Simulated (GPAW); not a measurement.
A self-consistent single point of BeO (P6_3mc, 4 atoms in the cell) with GPAW.

Method of the run: LDA (Perdew-Wang 92), GPAW PAW datasets LDA (gpaw-data 1.0.1) (plane waves; GPAW).

```xyz
4
Lattice="2.6673 0.0000 0.0000 -1.3337 2.3100 0.0000 0.0000 0.0000 4.3323" Properties=species:S:1:pos:R:3 pbc="T T T"
Be     0.0000     1.5400     0.0007
Be     1.3337     0.7700     2.1668
O      0.0000     1.5400     1.6347
O      1.3337     0.7700     3.8009
```

Reference input (self-consistent single point, DFT PBE, plane waves, GPAW PAW datasets PBE (gpaw-data 1.0.1)): mode = pw; ecut = 950 eV; xc = PBE; kpts = 7 7 4; mesh shift (steps) = 0 0 0; occupations.name = fixed-uniform; nbands = -8; convergence.density = 1e-05 e/electron; convergence.energy = 1e-05 eV/electron; convergence.bands = -6; symmetry.symmorphic = false; symmetry.tolerance = 0.0005. This run's input differs from it in these lines:

```diff
@@ -15,3 +15,3 @@
 calc = GPAW(mode={'name': 'pw', 'ecut': 950},
-            xc='PBE',
+            xc='LDA',
             kpts={'size': (7, 7, 4), 'gamma': True},
```

Its files differ too (potentials: GPAW PAW datasets LDA (gpaw-data 1.0.1)).

The program printed (abridged):

```
     iter     time        total  log10-change:
                         energy   eigst   dens
iter:   1 --:--:--   -33.813570   +0.60
iter:   2 --:--:--   -33.321777   -1.11  -0.81
iter:   3 --:--:--   -31.826412   -1.00  -0.85
iter:   4 --:--:--   -31.754986   -2.16  -1.18
iter:   5 --:--:--   -31.734573   -2.61  -1.39
iter:   6 --:--:--   -31.737268   -2.99  -2.39
iter:   7 --:--:--   -31.732968   -3.47  -2.17
iter:   8 --:--:--   -31.732983   -5.20  -3.13
iter:   9 --:--:--   -31.732976c  -6.59  -3.65
iter:  10 --:--:--   -31.732980c  -6.90  -3.92
iter:  11 --:--:--   -31.732974c  -6.28  -3.73
iter:  12 --:--:--   -31.732974c  -7.72c -4.49
iter:  13 --:--:--   -31.732974c  -8.77c -4.61
iter:  14 --:--:--   -31.732974c  -9.35c -4.78
iter:  15 --:--:--   -31.732974c  -9.64c -4.81
iter:  16 --:--:--   -31.732974c  -8.92c -4.81
iter:  17 --:--:--   -31.732974c -10.01c -5.11c
Converged after 17 iterations.

Dipole moment: (-0.000000, -0.000000, 1.812823) |e|*Ang

Energy contributions relative to reference atoms: (reference = -4842.193029)

Kinetic:        +36.695706
Potential:      -34.275029
External:        +0.000000
XC:             -34.481314
Entropy (-ST):   +0.000000
Local:           +0.327663
SIC:             +0.000000
--------------------------
Free energy:    -31.732974
Extrapolated:   -31.732974

Showing only first 2 kpts
 Kpt  Band  Eigenvalues  Occupancy
  0     6      4.68471    2.00000
  0     7      4.70244    2.00000
  0     8     12.60335    0.00000
  0     9     16.52084    0.00000

  1     6      4.52321    2.00000
  1     7      4.52325    2.00000
  1     8     13.34146    0.00000
  1     9     16.01116    0.00000

Fermi level: 8.65289

Gap: 7.901 eV
Transition (v -> c):
   [... lines left out ...]
Energy (eV): -31.732974

Forces in eV/Ang:
  0 Be   -0.00000   -0.00000   -0.01640
  1 Be    0.00000   -0.00000   -0.01640
  2 O     0.00000   -0.00000    0.01560
  3 O    -0.00000    0.00000    0.01560

Stress tensor:
    -0.022593    -0.000000     0.000000
    -0.000000    -0.022593     0.000000
     0.000000     0.000000    -0.024197
Stress (GPa, Voigt): [-3.6198 -3.6198 -3.8768  0.      0.     -0.    ]
```

The run converged in 17 iterations. GPAW prints stress with tension positive. Against the reference run the largest force goes from 0.020 to 0.016 eV/Å and the gap on the mesh goes from 7.974 to 7.901 eV.

At such cutoffs GPAW's stress carries a finite-basis (Pulay) error, which enters relaxed cells too; its log prints stress with tension positive.

The starting cell comes from a database of computed structures (which also holds hypothetical and non-ambient phases and stackings), without a prior relaxation at this level. Its lattice was rescaled by a random factor within 2.5 % of one.
